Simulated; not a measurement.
Input:

Host crystal: rock-salt TiN, a metal or without a clear band gap (PBE).

End structure of OH on the 1x1 (100) surface of rock-salt TiN (cut with top plane N + Ti), one in a 2x2 cell, started at the site 'bridge N-Ti (span 2.1 Å)':

```
CELL_PARAMETERS angstrom
      6.00603     0.00000     0.00000
      0.00000     6.00603     0.00000
      0.00000     0.00000    25.50000
ATOMIC_POSITIONS crystal
  N  0.00000 0.00000 0.37332
  N  0.00000 0.50000 0.37332
  N  0.50000 0.00000 0.37332
  N  0.50000 0.50000 0.37332
  Ti 0.25000 0.25000 0.37990
  Ti 0.25000 0.75000 0.37990
  Ti 0.75000 0.25000 0.37990
  Ti 0.75000 0.75000 0.37990
  N  0.25000 0.25000 0.45741
  N  0.25000 0.75000 0.45741
  N  0.75000 0.25000 0.45741
  N  0.75000 0.75000 0.45741
  Ti 0.00000 0.00000 0.45964
  Ti 0.00000 0.50000 0.45964
  Ti 0.50000 0.00000 0.45964
  Ti 0.50000 0.50000 0.45964
  N  0.99987 0.99986 0.54397
  N  0.99995 0.49990 0.54255
  N  0.49989 0.99994 0.54254
  N  0.49982 0.49985 0.54273
  Ti 0.24498 0.24500 0.54049
  Ti 0.24565 0.75420 0.54010
  Ti 0.75422 0.24569 0.54008
  Ti 0.75480 0.75475 0.54029
  N  0.25158 0.25155 0.62590
  N  0.25230 0.74774 0.62472
  N  0.74762 0.25234 0.62469
  N  0.74832 0.74837 0.62551
  Ti 0.99981 0.99974 0.63457
  Ti 0.99965 0.50027 0.61988
  Ti 0.50041 0.99979 0.61986
  Ti 0.50002 0.50013 0.61903
  O  0.99669 0.99701 0.70756
  H  0.09360 0.08281 0.73018
```

Set-up: 34 atoms, 6.5 Å thick at the start under the adsorbate (thin: gaps and levels are the slab's own); mesh 5x5x1; 0.1 eV smearing; dipole correction on; 16 atoms held, the rest relaxed; no symmetry held; no spin, no spin-orbit, no U, no dispersion correction. At the end it is bonded to Ti. In PBE it is, or lies within 0.03 eV of, the lowest of the starts that converged.

A negative adsorption energy means that the adsorbate is more stable on the surface than in its reference.

Problem. Give the work function of the top face at the level PBE run with an electronic-structure code.

Solution. 3.48 eV

Problem. Predict the change of the step from the bottom to the top vacuum level, against the clean slab from PBE.

Solution. 0.63 eV

Problem. Predict the adsorption energy against H2O(g) − ½ H2(g) from PBE.

Solution. -0.79 eV

Problem. Estimate the change of the work function that PBE returns for this input.

Solution. 0.66 eV
